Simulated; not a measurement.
Input for (Si)7/(MgS)7 zinc blende (110) superlattice on Si (MgS held in this type, which need not be the stable form):

Input:
```yaml
crystal:
  lattice:
    - [3.869042202, 0.0, 0.0]
    - [0.0, 5.467349708, 0.0]
    - [0.0, 0.0, 28.257370178]
  atoms:
    - { symbol: Si, position: [0.0, -0.025169513, 0.004254172] }
    - { symbol: Si, position: [0.5, 0.217239638, 0.00131744] }
    - { symbol: Si, position: [0.5, 0.449741168, 0.071038892] }
    - { symbol: Si, position: [0.0, 0.697663878, 0.069148862] }
    - { symbol: Si, position: [0.0, -0.047754906, 0.137915394] }
    - { symbol: Si, position: [0.5, 0.201721812, 0.138983001] }
    - { symbol: Si, position: [0.5, 0.451648581, 0.206891336] }
    - { symbol: Si, position: [0.0, 0.701421337, 0.206891336] }
    - { symbol: Si, position: [0.0, -0.047754906, 0.275867278] }
    - { symbol: Si, position: [0.5, 0.201721812, 0.274799671] }
    - { symbol: Si, position: [0.5, 0.449741168, 0.34274378] }
    - { symbol: Si, position: [0.0, 0.697663878, 0.344633809] }
    - { symbol: Si, position: [0.0, -0.025169513, 0.4095285] }
    - { symbol: Si, position: [0.5, 0.217239638, 0.412465232] }
    - { symbol: Mg, position: [0.5, 0.513948443, 0.483049023] }
    - { symbol: S, position: [0.0, 0.7935104, 0.482611223] }
    - { symbol: Mg, position: [0.0, 0.041676541, 0.557526864] }
    - { symbol: S, position: [0.5, 0.306548527, 0.560067026] }
    - { symbol: Mg, position: [0.5, 0.54188558, 0.633358832] }
    - { symbol: S, position: [0.0, 0.80901502, 0.632160459] }
    - { symbol: Mg, position: [0.0, 0.039859368, 0.706891336] }
    - { symbol: S, position: [0.5, 0.30701754, 0.706891336] }
    - { symbol: Mg, position: [0.5, 0.54188558, 0.78042384] }
    - { symbol: S, position: [0.0, 0.80901502, 0.781622212] }
    - { symbol: Mg, position: [0.0, 0.041676541, 0.856255808] }
    - { symbol: S, position: [0.5, 0.306548527, 0.853715645] }
    - { symbol: Mg, position: [0.5, 0.513948443, 0.930733648] }
    - { symbol: S, position: [0.0, 0.7935104, 0.931171448] }
basis:
  ecutwfc: 500
  ecutrho_ratio: 4
  xc_grid: 4
kpoints:
  mp_grid: { grid: [6, 5, 1] }
hamiltonian:
  xc: r2scan
  dispersion: none
  pseudopotentials: { kind: paw }
scf:
  n_extra_bands: 15
  occupations: { method: fermi_dirac, width: 0.01 }
  convergence: { dr2_threshold: 0.000000001 }
output:
  eigenstates:
    kpoints:
      - [0, 0, 0]
      - [0, 0, 0.5]
      - [0.5, 0.5, 0]
      - [0.5, 0, 0]
      - [0, 0.5, 0]
    e_range: [-4, 6]
    localisation: true
  eigenvalues: true
```

Calculation: r2SCAN (plane waves to 500 eV, PAW). No spin–orbit coupling. Its k-point mesh 6×5×1, Fermi–Dirac width 0.01 eV.

Problem. What does the end of the output print (band table and long remarks left out, numbers rounded to eight decimals)?

Solution. 
```
SCF converged after 9 iterations
Free energy (F): -28792.982374 eV
Harris-Foulkes:  -28792.982374 eV  (|F-HF|=5.82e-11)
Internal energy: -28792.982374 eV  (E = F + TS)
E sigma→0 (E₀):  -28792.982374 eV
Fermi energy:    6.222947 eV
--- Per-component energies (eV) ---
  E_band       = -2643.845655
  E_kinetic    = 1849.115407
  E_local      = -25758.453195  (includes V_loc(G=0)·N_el)
  E_nonlocal   = 1215.607885
  E_hartree    = 10993.957897
  E_xc         = -1559.797719
  E_vxc        = -1642.571813  (∫ρ·V_xc dr)
  E_paw        = -13612.771927  (= ΣΔE_a)
  E_vpaw       = -372.359610  (= ΣTr[D̂ρ^β])
  E_aug_tail   = 0.000058  (compensation charges beyond the density's cutoff)
  E_vtau       = 76.899823  (kinetic-family band-sum trace: ∫τ·v_τ [+ j·A + Jᵃ·Aᵃ] dr)
  E_ewald      = -1918.618893
  E_core_change = -2.021886  (= ΣΔE_core)
  E_smearing   = 0.000000  (= −TS)
  E_closure    = 0.000000  (closes the sum)
  Σ components = -28792.982374   (vs F -28792.982374, Δ=0.00e0)
```

Cost: very roughly 2.9 core-minutes.
